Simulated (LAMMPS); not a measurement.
System: a symmetric tilt boundary about [001] in Au (fcc), boundary plane (12 5 0) of one grain on (12 -5 0) of the other.

Model: classical force field (static), pair style eam, the elements' _u3.eam files (universal-3 set of Foiles, Baskes and Daw), run in LAMMPS.

```json
{
  "boundary energy (lowest found)": "0.681 J/m²",
  "excess_volume": "0.23 Å",
  "Σ": "169",
  "rotation_about_the_axis": "45.24 °",
  "disorientation (full cubic symmetry)": "44.76 °",
  "largest_excess_energy_of_an_atom": "0.33 eV",
  "lattice constant at 0 K": "4.080 Å",
  "cost": "roughly 80 core-seconds"
}
```

Potential: the _u3.eam files of the LAMMPS distribution; the Cu file's header cites Foiles et al, Phys Rev B, 33, 7983 (1986).
